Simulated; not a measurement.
**The (100) surface of rutile GeO2 in its 1x1 cell (cut with top plane O, bottom plane O), outermost plane spacing 0.87 Å in the ideal cut**

Method: HSE06, at the PBE geometry (plane waves to 420 eV, PAW).

Model: 15-atom slab, Ge5O10, 10.7 Å thick at the start, 5x4x1 mesh, Fermi-Dirac 0.025 eV, dipole correction, single point; on the structure that PBE left under its start's symmetry; no spin, no spin-orbit, no U.

surface energy (mean of both faces): 1.05 J/m²
ionisation potential (bulk valence edge below the top vacuum level): 9.57 eV
electron affinity (the ionisation potential less the bulk band gap): 6.48 eV
cost: about 10 core-minutes (a rough figure)
